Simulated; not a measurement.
# Pb(S,Se,Te): Pb$_{16}$S$_{7}$Se$_{3}$Te$_{6}$

A 32-atom cell of Pb(S,Se,Te) started in the rock salt structure, site fractions S 0.438, Se 0.188, Te 0.375, short-range order -0.04 among the nearest mixed sites of the first mixed sublattice (0 is random, a negative value favours unlike neighbours), space group P1 at the end.

All values below come from PBE (plane waves to 420 eV, PAW). Scalar-relativistic, without spin–orbit coupling; with elements this heavy it can move edges by tenths of an eV. Its k-point mesh 3×3×3, Fermi–Dirac width 0.01 eV.

The volume per atom comes out as 31.39 Å³ and the Pb–Te bonds (within 1.22 times the sum of covalent radii) is 3.241 Å on average, from 3.138 to 3.425 (35). The Pb–S bonds (within 1.22 times the sum of covalent radii) is 2.921 Å on average, from 2.827 to 3.052 (23), the Pb–Se bonds (within 1.22 times the sum of covalent radii) is 3.054 Å on average, from 2.965 to 3.099 (14) and the check of the structure type is not passed: over a tenth of the atoms count other neighbours than the ideal type within 1.2 times their shortest bond (scaled by covalent radii), so no mixing enthalpy is given. The bond averages count only contacts inside the cutoff: many longer Pb–S contacts and some longer Pb–Se ones of the distorted six-fold sites fall outside it, so the mean distances to all six neighbours are longer than these. The PBE gap over the mesh and listed points off it comes out as 0.67 eV.

```yaml
crystal:
  lattice:
    - [-6.31902, 6.24162, 6.27785]
    - [6.33546, -6.25099, 6.30365]
    - [6.38300, 6.31511, -6.28720]
  atoms:
    - { symbol: Pb, position: [0.02168, 0.25677, 0.75729] }
    - { symbol: Pb, position: [0.01565, 0.51374, 0.51855] }
    - { symbol: Pb, position: [0.01069, 0.77139, 0.27236] }
    - { symbol: Pb, position: [0.25774, 0.00981, 0.77888] }
    - { symbol: Pb, position: [0.01831, 0.02808, 0.02164] }
    - { symbol: Pb, position: [0.25390, 0.27439, 0.50771] }
    - { symbol: Pb, position: [0.25112, 0.49696, 0.26556] }
    - { symbol: Pb, position: [0.48316, 0.75839, 0.76018] }
    - { symbol: Pb, position: [0.27066, 0.76851, 0.01687] }
    - { symbol: Pb, position: [0.48703, 0.98876, 0.48994] }
    - { symbol: Pb, position: [0.48378, 0.26018, 0.25956] }
    - { symbol: Pb, position: [0.74627, 0.50505, 0.73933] }
    - { symbol: Pb, position: [0.48220, 0.50664, 0.00430] }
    - { symbol: Pb, position: [0.76742, 0.76059, 0.50266] }
    - { symbol: Pb, position: [0.74829, 0.98321, 0.26138] }
    - { symbol: Pb, position: [0.75862, 0.24059, 0.01514] }
    - { symbol: S, position: [0.50131, 0.75267, 0.23545] }
    - { symbol: S, position: [0.48628, 0.98624, 0.98036] }
    - { symbol: Te, position: [0.49830, 0.24475, 0.74403] }
    - { symbol: Te, position: [0.74508, 0.49318, 0.24112] }
    - { symbol: S, position: [0.48143, 0.47676, 0.48491] }
    - { symbol: Te, position: [0.74883, 0.74684, 0.99323] }
    - { symbol: Te, position: [0.74966, 0.99468, 0.74373] }
    - { symbol: S, position: [0.01404, 0.25357, 0.24030] }
    - { symbol: Te, position: [0.74891, 0.24455, 0.49350] }
    - { symbol: Te, position: [0.99663, 0.49320, 0.99099] }
    - { symbol: Se, position: [0.99742, 0.74334, 0.73638] }
    - { symbol: Se, position: [0.24850, 0.99136, 0.24035] }
    - { symbol: S, position: [0.98062, 0.98205, 0.48492] }
    - { symbol: S, position: [0.25025, 0.24176, 0.99223] }
    - { symbol: S, position: [0.24906, 0.49284, 0.73779] }
    - { symbol: Se, position: [0.24716, 0.73914, 0.48936] }
```
